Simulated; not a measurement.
GaAs (R3m), r2SCAN with spin-orbit coupling, rigid bands: Condition of this run: uniaxial stress along [111] of 1.2 GPa (compression positive) (the target of the relaxation). band gap 0.90 eV, N_c = 3.44e17 cm⁻³ and N_v = 5.60e18 cm⁻³ at 300 K, direction-averaged conductivity masses of 0.0614 mₑ (electrons) and 0.324 mₑ (holes). Take k_BT = 0.02585 eV.

Q: What thermal injection velocity √(2k_BT/πm) limits a ballistic channel?

A: 2.17e7 cm/s for electrons and 9.45e6 cm/s for holes, a ratio of √(m_h/m_e) = 2.30, for dilute carriers and direction-averaged masses. Under this stress holes are lighter along [111] than across it, so their true limit depends on the channel's direction.

Q: Find the intrinsic carrier density and the intrinsic Fermi level.

A: n_i = √(N_c N_v) exp(−E_g/2k_BT) = 1.39e18 × exp(−17.41) = 3.8e10 cm⁻³. The level lies (k_BT/2) ln(N_v/N_c) = 36 meV from mid-gap (positive towards the conduction band). Each 0.1 eV added to the gap lowers n_i by a factor of 6.9.

Rigid, parabolic bands with the computed gap; masses take one relaxation time for all states. Geometry: cell and atoms relaxed with PBEsol.
